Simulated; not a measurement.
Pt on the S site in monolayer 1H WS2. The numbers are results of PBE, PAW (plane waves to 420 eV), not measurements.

Input file:

Input:
```yaml
crystal:
  lattice:
    - [12.7495977721, 0.0, 0.0]
    - [-6.3747988861, 11.0414755587, 0.0]
    - [0.0, 0.0, 20.0]
  atoms:
    - { symbol: W, position: [0.0856064438, 0.1691757764, 0.4974193831] }
    - { symbol: Pt, position: [0.1675824692, 0.0794315651, 0.5775480192] }
    - { symbol: S, position: [0.1680181917, 0.0819518678, 0.4240347562] }
    - { symbol: W, position: [0.0826088331, 0.4165937411, 0.4999077669] }
    - { symbol: S, position: [0.1667343261, 0.3339080545, 0.5815380838] }
    - { symbol: S, position: [0.1663869953, 0.3331862222, 0.4218644559] }
    - { symbol: W, position: [0.0830034646, 0.6658587118, 0.5000360836] }
    - { symbol: S, position: [0.1659523928, 0.5832547752, 0.5786825312] }
    - { symbol: S, position: [0.1658943347, 0.5831007237, 0.4213364021] }
    - { symbol: W, position: [0.0799623082, 0.9113464318, 0.4995905149] }
    - { symbol: S, position: [0.1647276332, 0.8360869899, 0.5770679824] }
    - { symbol: S, position: [0.1661284009, 0.8328412043, 0.4211352289] }
    - { symbol: W, position: [0.3348729553, 0.1662818179, 0.5027813133] }
    - { symbol: S, position: [0.4167104769, 0.0788532761, 0.5794317416] }
    - { symbol: S, position: [0.4170093784, 0.0841440457, 0.4214658592] }
    - { symbol: W, position: [0.3338508929, 0.4172889657, 0.500259147] }
    - { symbol: S, position: [0.4166221471, 0.3379825692, 0.5781963209] }
    - { symbol: S, position: [0.4163417005, 0.3338012974, 0.421535524] }
    - { symbol: W, position: [0.3334736454, 0.6664431139, 0.5004017953] }
    - { symbol: S, position: [0.4163210689, 0.5831088086, 0.5781519875] }
    - { symbol: S, position: [0.4169858398, 0.5836605655, 0.421041763] }
    - { symbol: W, position: [0.3326508977, 0.9166966457, 0.5000675949] }
    - { symbol: S, position: [0.4168396942, 0.8328156704, 0.5787704293] }
    - { symbol: S, position: [0.4163303239, 0.8327345404, 0.4211373888] }
    - { symbol: W, position: [0.5838272198, 0.1663627629, 0.5000695586] }
    - { symbol: S, position: [0.666033243, 0.0834587073, 0.5785861575] }
    - { symbol: S, position: [0.6669185521, 0.0829763794, 0.42173913] }
    - { symbol: W, position: [0.5831480298, 0.4172533711, 0.5000669893] }
    - { symbol: S, position: [0.6661509747, 0.3336178656, 0.5785147132] }
    - { symbol: S, position: [0.667046536, 0.3336272982, 0.4218343839] }
    - { symbol: W, position: [0.5838268677, 0.667342559, 0.4997688528] }
    - { symbol: S, position: [0.666477654, 0.5838556551, 0.5787505165] }
    - { symbol: S, position: [0.6672727029, 0.5840731374, 0.4213276642] }
    - { symbol: W, position: [0.5836815248, 0.9169528009, 0.5004005582] }
    - { symbol: S, position: [0.6668536603, 0.8329407367, 0.5782486419] }
    - { symbol: S, position: [0.6672054267, 0.8337859877, 0.4211249672] }
    - { symbol: W, position: [0.8339591291, 0.1665479489, 0.4999138215] }
    - { symbol: S, position: [0.9197133804, 0.082426835, 0.5766161575] }
    - { symbol: S, position: [0.9161026546, 0.0826233614, 0.4216181966] }
    - { symbol: W, position: [0.8339235219, 0.4169112629, 0.4996912986] }
    - { symbol: S, position: [0.9167153538, 0.3339780534, 0.5787712] }
    - { symbol: S, position: [0.916749571, 0.3340726502, 0.4213919502] }
    - { symbol: W, position: [0.8333690043, 0.6662102303, 0.4996672862] }
    - { symbol: S, position: [0.9174475478, 0.5838695031, 0.578647763] }
    - { symbol: S, position: [0.916787517, 0.5839505088, 0.4211733275] }
    - { symbol: W, position: [0.8330260098, 0.9164923999, 0.5004165843] }
    - { symbol: S, position: [0.9144887859, 0.8344975677, 0.5809015324] }
    - { symbol: S, position: [0.9158849683, 0.8329340324, 0.4215691861] }
basis:
  ecutwfc: 420
  ecutrho_ratio: 4
  xc_grid: 2
kpoints:
  mp_grid: { grid: [3, 3, 1] }
hamiltonian:
  xc: pbe
  dispersion: none
  pseudopotentials: { kind: paw }
scf:
  n_extra_bands: 17
  occupations: { method: fermi_dirac, width: 0.01 }
relax:
  f_tol: 0.02
  max_steps: 90
checkpoint:
  write: qp0m0.run
  write_every: 1000
output:
  forces: true
```

Program output, shortened and rounded:

```
Relaxation: its limit of steps is 90 (relax.max_steps)
WARN dft: RAYON_NUM_THREADS=4 ignored (pool sized by the plan → 4); use --threads N
Pseudopotentials: kind: paw
Pseudopotential: W, paw, valence charge 14
Pseudopotential: Pt, paw, valence charge 18
Pseudopotential: S, paw, valence charge 6
Functional definition: PBE
Crystal: 48 atoms, lattice volume = 2815.487 Å³
Basis set: ecut = 420 eV, 55075 PW (Γ), exchange–correlation on 180×180×270 points (8 copies of the dense FFT grid, shifted against one another)
Bands: 231, of which v1, the nominal top of the filled ones, is band 214 counted from 1 (213 counted from 0)
Symmetry: 1 space group operations
Space group: P1 (ITA 1), of the structure as read, at distance tolerance 1.4e-4 Å
k-points: 5 of 9 (time reversal used)
Initial density: superposition of atomic densities (neutral atoms: chi_scale 0, normalization atom), corrected by the library's trained network
Initial wavefunctions: pseudopotential atomic-orbital guess
Eigensolver: davidson
Functional: x = pbe(κ = 0.804, μ = 0.219515), c = pbe(β = 0.066725)
WARN: concurrent solve slots capped 4 → 2 …
SCF iter   1: F=—  HF=-206679.989541 eV  |F-HF|=—  |Δ(HF+E_count)|=         —  Δρ=3.67e-3  dr2=4.76e-1  ethr=1.77e-3  ⟨swp⟩=9.0  Hψ=6048  notcnv=0  defer=22
all-band conjugate gradients solve this SCF's bands
preconditioner: auto → Resta (q_TF=auto, 1.993 Å⁻¹)
SCF iter   2: F=—  HF=-206680.016437 eV  |F-HF|=—  |Δ(HF+E_count)|=   2.69e-2  Δρ=2.01e-3  dr2=1.14e-1  ethr=1.11e-4  ⟨swp⟩=3.2  Hψ=2002  notcnv=0  defer=61
SCF iter   3: F=—  HF=-206680.034428 eV  |F-HF|=—  |Δ(HF+E_count)|=   1.80e-2  Δρ=1.11e-3  dr2=3.50e-2  ethr=2.67e-5  ⟨swp⟩=5.6  Hψ=1780  notcnv=0  defer=61
SCF iter   4: F=—  HF=-206680.048662 eV  |F-HF|=—  |Δ(HF+E_count)|=   1.42e-2  Δρ=6.90e-4  dr2=2.93e-2  ethr=8.17e-6  ⟨swp⟩=4.6  Hψ=1892  notcnv=0  defer=61
SCF iter   5: F=—  HF=-206680.048475 eV  |F-HF|=—  |Δ(HF+E_count)|=   1.87e-4  Δρ=1.76e-4  dr2=1.07e-3  ethr=6.85e-6  ⟨swp⟩=2.8  Hψ=1732  notcnv=0  defer=61
SCF iter   6: F=—  HF=-206680.047365 eV  |F-HF|=—  |Δ(HF+E_count)|=   1.11e-3  Δρ=7.32e-5  dr2=4.95e-4  ethr=2.50e-7  ⟨swp⟩=3.0  Hψ=2143  notcnv=0  defer=61
SCF iter   7: F=—  HF=-206680.047293 eV  |F-HF|=—  |Δ(HF+E_count)|=   7.15e-5  Δρ=4.05e-5  dr2=1.35e-4  ethr=1.16e-7  ⟨swp⟩=2.2  Hψ=1598  notcnv=0  defer=61
SCF iter   8: F=—  HF=-206680.047275 eV  |F-HF|=—  |Δ(HF+E_count)|=   1.85e-5  Δρ=2.12e-5  dr2=1.98e-5  ethr=3.15e-8  ⟨swp⟩=2.2  Hψ=1644  notcnv=0  defer=61
SCF iter   9: F=-206680.047272 eV  HF=-206680.047276 eV  |F-HF|=4.43e-6  |Δ(HF+E_count)|=   1.50e-6  Δρ=1.08e-5  dr2=6.56e-6  ethr=2.34e-9  ⟨swp⟩=5.0  Hψ=4568  notcnv=0
SCF 1 converged in 9 iterations: F = -206680.047272 eV  dr2 = 6.56e-6
relax step   1: F+E_penalty+E_count = -206680.04727172 eV  Δ(F+E_penalty+E_count) = +0.000e0 eV  max|allowed force component| = 5.451e0 eV/Å  Δτ_max = 0.0000 Å  (9 SCF iters, dr2 threshold 1.00e-5 eV, accepted)
WARN: concurrent solve slots capped 4 → 2 …
relax step   2: F+E_penalty+E_count = -206680.90952007 eV  Δ(F+E_penalty+E_count) = -8.622e-1 eV  max|allowed force component| = 6.385e-1 eV/Å  Δτ_max = 0.1948 Å  (7 SCF iters, dr2 threshold 1.00e-4 eV, accepted)
WARN: concurrent solve slots capped 4 → 2 …
relax step   3: F+E_penalty+E_count = -206681.00146924 eV  Δ(F+E_penalty+E_count) = -9.195e-2 eV  max|allowed force component| = 3.764e-1 eV/Å  Δτ_max = 0.1254 Å  (7 SCF iters, dr2 threshold 2.55e-5 eV, accepted)
WARN: concurrent solve slots capped 4 → 2 …
relax step   4: F+E_penalty+E_count = -206681.02296948 eV  Δ(F+E_penalty+E_count) = -2.150e-2 eV  max|allowed force component| = 3.712e-2 eV/Å  Δτ_max = 0.0233 Å  (6 SCF iters, dr2 threshold 8.85e-6 eV, accepted)
WARN: concurrent solve slots capped 4 → 2 …
relax step   5: F+E_penalty+E_count = -206681.02313136 eV  Δ(F+E_penalty+E_count) = -1.619e-4 eV  max|allowed force component| = 4.586e-3 eV/Å  Δτ_max = 0.0029 Å  (6 SCF iters, accepted)
SCF converged after 6 iterations
Free energy (F): -206681.023131 eV
Harris-Foulkes:  -206681.023131 eV  (|F-HF|=1.09e-8)
Internal energy: -206681.023131 eV  (E = F + TS)
E sigma→0 (E₀):  -206681.023131 eV
Fermi energy:    0.305782 eV
--- Per-component energies (eV) ---
  E_band       = -8269.404880
  E_kinetic    = 11172.479169
  E_local      = -264896.749401  (includes V_loc(G=0)·N_el)
  E_nonlocal   = 1090.061505
  E_hartree    = 126826.919973
  E_xc         = -7549.011248
  E_vxc        = -6841.768198  (∫ρ·V_xc dr)
  E_paw        = -165064.439880  (= ΣΔE_a)
  E_vpaw       = -2447.263430  (= ΣTr[D̂ρ^β])
  E_aug_tail   = -0.000757  (compensation charges beyond the density's cutoff)
  E_ewald      = 91739.717507
  E_smearing   = -0.000000  (= −TS)
  E_closure    = -0.000000  (closes the sum)
  Σ components = -206681.023131   (vs F -206681.023131, Δ=0.00e0)
  [band-id]    e_kinetic+e_local+e_nonlocal+2·e_hartree+e_vxc+e_vpaw+e_augmentation_tail = -8269.401165   (vs E_band -8269.404880, Δ=3.71e-3)
--- Forces (eV/Å), atoms counted from 1 ---
  atom   1  W      0.00101356    -0.00004298    -0.00115908
  atom   2  Pt     0.00013597     0.00056356    -0.00019422
  atom   3  S     -0.00063334    -0.00026700     0.00458356
  atom   4  W      0.00011046     0.00016723    -0.00060497
  atom   5  S      0.00025613    -0.00054880     0.00029348
  atom   6  S     -0.00064350     0.00101008     0.00032460
  atom   7  W      0.00073917    -0.00009899     0.00049857
  atom   8  S     -0.00022841     0.00037073    -0.00025047
  atom   9  S      0.00000547    -0.00017796     0.00009277
  atom  10  W     -0.00005340     0.00007963    -0.00123880
  atom  11  S     -0.00003064    -0.00012460    -0.00045670
  atom  12  S      0.00051933    -0.00098438    -0.00024601
  atom  13  W      0.00021000    -0.00055703    -0.00031760
  atom  14  S     -0.00067278     0.00025221    -0.00093864
  atom  15  S      0.00093417    -0.00044149    -0.00044647
  atom  16  W     -0.00013229     0.00024728    -0.00006669
  atom  17  S      0.00025006    -0.00045596    -0.00065765
  atom  18  S      0.00008583     0.00177901    -0.00041738
  atom  19  W      0.00020015    -0.00002087     0.00045999
  atom  20  S     -0.00005642     0.00017696     0.00015162
  atom  21  S     -0.00001717     0.00016385    -0.00044121
  atom  22  W     -0.00013086     0.00004892     0.00054579
  atom  23  S      0.00026136    -0.00016172     0.00009456
  atom  24  S      0.00024131    -0.00054951    -0.00063166
  atom  25  W      0.00069102     0.00002167     0.00071685
  atom  26  S     -0.00006968     0.00018511    -0.00067652
  atom  27  S      0.00021360    -0.00014918    -0.00006080
  atom  28  W     -0.00056868     0.00050312     0.00071424
  atom  29  S      0.00015662    -0.00018289    -0.00052569
  atom  30  S      0.00052924     0.00041480    -0.00039896
  atom  31  W     -0.00013328     0.00043448     0.00019759
  atom  32  S     -0.00004222    -0.00066702    -0.00005549
  atom  33  S      0.00029826     0.00048790     0.00017712
  atom  34  W     -0.00020326     0.00000242     0.00080589
  atom  35  S     -0.00059440     0.00007577     0.00022660
  atom  36  S      0.00037140    -0.00025811    -0.00046733
  atom  37  W     -0.00003737    -0.00094704     0.00083711
  atom  38  S     -0.00067081     0.00078118    -0.00048158
  atom  39  S     -0.00088201    -0.00055943    -0.00008689
  atom  40  W     -0.00003650     0.00026134     0.00075687
  atom  41  S     -0.00045921    -0.00006835    -0.00002530
  atom  42  S      0.00011111     0.00067120    -0.00027005
  atom  43  W     -0.00052285    -0.00020908    -0.00078657
  atom  44  S      0.00026508    -0.00046882     0.00006579
  atom  45  S     -0.00034766     0.00001423    -0.00018754
  atom  46  W     -0.00011900    -0.00009227    -0.00035644
  atom  47  S      0.00048116     0.00020264     0.00061364
  atom  48  S     -0.00080208    -0.00088336     0.00016485
  max |Σ_I F_I| component: 1.25e-4 eV/Å
--- Band table ---
  band table: none
--- Relaxed structure (5 steps of the walk, 5 accepted, 0 SCFs on fresh bases) ---
  F+E_penalty+E_count = -206681.02313136 eV   max|allowed force component| = 4.586e-3 eV/Å
  atoms:
    - { symbol: W, position: [0.082615, 0.167353, 0.499193] }
    - { symbol: Pt, position: [0.166661, 0.083279, 0.592298] }
    - { symbol: S, position: [0.166690, 0.083298, 0.422517] }
    - { symbol: W, position: [0.083453, 0.416694, 0.500035] }
    - { symbol: S, position: [0.166865, 0.331755, 0.578191] }
    - { symbol: S, position: [0.165840, 0.333024, 0.420629] }
    - { symbol: W, position: [0.083453, 0.666666, 0.500035] }
    - { symbol: S, position: [0.166788, 0.583345, 0.578623] }
    - { symbol: S, position: [0.166469, 0.583190, 0.421411] }
    - { symbol: W, position: [0.082618, 0.915170, 0.499192] }
    - { symbol: S, position: [0.166862, 0.835021, 0.578196] }
    - { symbol: S, position: [0.165844, 0.832723, 0.420633] }
    - { symbol: W, position: [0.334799, 0.167352, 0.499205] }
    - { symbol: S, position: [0.414951, 0.083099, 0.578206] }
    - { symbol: S, position: [0.417254, 0.084139, 0.420642] }
    - { symbol: W, position: [0.332729, 0.415391, 0.499640] }
    - { symbol: S, position: [0.414950, 0.331758, 0.578202] }
    - { symbol: S, position: [0.417250, 0.333010, 0.420638] }
    - { symbol: W, position: [0.333098, 0.666503, 0.499909] }
    - { symbol: S, position: [0.416412, 0.582757, 0.578208] }
    - { symbol: S, position: [0.416558, 0.583052, 0.421442] }
    - { symbol: W, position: [0.332731, 0.917243, 0.499644] }
    - { symbol: S, position: [0.416411, 0.833557, 0.578212] }
    - { symbol: S, position: [0.416563, 0.833419, 0.421446] }
    - { symbol: W, position: [0.583303, 0.166515, 0.500046] }
    - { symbol: S, position: [0.666627, 0.083178, 0.578631] }
    - { symbol: S, position: [0.666781, 0.083507, 0.421419] }
    - { symbol: W, position: [0.583305, 0.416690, 0.500041] }
    - { symbol: S, position: [0.666632, 0.333271, 0.578657] }
    - { symbol: S, position: [0.666751, 0.333323, 0.421591] }
    - { symbol: W, position: [0.583468, 0.666498, 0.499907] }
    - { symbol: S, position: [0.666630, 0.583356, 0.578622] }
    - { symbol: S, position: [0.666776, 0.583174, 0.421411] }
    - { symbol: W, position: [0.583471, 0.916873, 0.499912] }
    - { symbol: S, position: [0.667220, 0.833555, 0.578207] }
    - { symbol: S, position: [0.666908, 0.833410, 0.421441] }
    - { symbol: W, position: [0.833278, 0.166518, 0.500039] }
    - { symbol: S, position: [0.918222, 0.083093, 0.578194] }
    - { symbol: S, position: [0.916946, 0.084140, 0.420630] }
    - { symbol: W, position: [0.833343, 0.416622, 0.500169] }
    - { symbol: S, position: [0.916710, 0.333269, 0.578650] }
    - { symbol: S, position: [0.916631, 0.333326, 0.421586] }
    - { symbol: W, position: [0.833277, 0.666664, 0.500033] }
    - { symbol: S, position: [0.916703, 0.583347, 0.578647] }
    - { symbol: S, position: [0.916638, 0.583204, 0.421584] }
    - { symbol: W, position: [0.834577, 0.917241, 0.499633] }
    - { symbol: S, position: [0.918214, 0.835018, 0.578187] }
    - { symbol: S, position: [0.916950, 0.832718, 0.420626] }
```
